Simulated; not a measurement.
## BaF2, pressure series

Consider BaF$_{2}$ (space group P6_3/mmc, No. 194; the Ni₂In-type high-pressure form, not the fluorite phase stable at ambient pressure; the cell is from a computed database).

```
CELL_PARAMETERS angstrom
      4.35767     0.00000     0.00000
     -2.17884     3.77385     0.00000
      0.00000     0.00000     5.99599
ATOMIC_POSITIONS crystal
  Ba 0.33333 0.66667 0.25000
  Ba 0.66667 0.33333 0.75000
  F  0.00000 0.00000 0.50000
  F  0.00000 0.00000 0.00000
  F  0.66667 0.33333 0.25000
  F  0.33333 0.66667 0.75000
```

Cell and atoms are relaxed at each pressure.

Computed with plane-wave PAW DFT at the PBEsol level (unnamed code 420 eV), no spin-orbit coupling.

```json
[
 {"pressure (GPa)": "-2", "volume per atom (Å³/atom)": "17.144"},
 {"pressure (GPa)": "-1", "volume per atom (Å³/atom)": "?"},
 {"pressure (GPa)": "0", "volume per atom (Å³/atom)": "16.434"},
 {"pressure (GPa)": "0.7", "volume per atom (Å³/atom)": "16.235"},
 {"pressure (GPa)": "1.5", "volume per atom (Å³/atom)": "16.029"},
 {"pressure (GPa)": "3", "volume per atom (Å³/atom)": "15.685"},
 {"pressure (GPa)": "5", "volume per atom (Å³/atom)": "15.297"},
 {"pressure (GPa)": "7.5", "volume per atom (Å³/atom)": "14.891"},
 {"pressure (GPa)": "10", "volume per atom (Å³/atom)": "14.541"}
]
```

Problem. Fit the third-order Birch–Murnaghan form P(V) = (3B₀/2)[(V₀/V)^(7/3) − (V₀/V)^(5/3)]·[1 + (3/4)(B₀′ − 4)((V₀/V)^(2/3) − 1)] (squares taken in P) to the rows shown and predict the withheld row.

Solution. Least squares on the printed values gives V₀ = 16.438 Å³/atom, B₀ = 54.9 GPa, B₀′ = 6.6; this predicts 16.760 Å³/atom, and the run gives 16.755 Å³/atom, 0.005 lower.

Load acts through the strain it causes; cell and atoms are relaxed under it. Stability against distortions was not tested. The competing fluorite and cotunnite-type phases, which are stable at lower pressures, were not computed.
